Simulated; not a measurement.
Input:

```xyz
4
Lattice="-1.7140 1.7140 5.7949 1.7140 -1.7140 5.7949 1.7140 1.7140 -5.7949" Properties=species:S:1:pos:R:3 pbc="T T T"
Ta     1.7140     0.0000     5.7983
Ta     0.0000     0.0000     8.6957
As     1.7140     0.0000     0.9539
As     0.0000     0.0000     3.8514
```

Computed with PBEsol, rigid bands (plane waves, PAW, scalar-relativistic). Geometry: cell and atoms relaxed with PBEsol.

### Question
Is this a good metal at this level?

### Answer
No. TaAs is a semimetal: its bands cross near the Fermi level, so there is no gap, but few states lie there. On an 18×18×18 k-mesh, which resolves such small pockets only roughly, N(E_F) = 0.115 states/eV a cell at 300 K and the Drude plasma energy along the best axis is 1.14 eV, against 9 to 13 eV for Cu, Ag and Al at such levels.

Spin-orbit coupling is left out; in TaAs it gaps the lines where the bands cross and leaves Weyl points, so the crystal stays a semimetal.
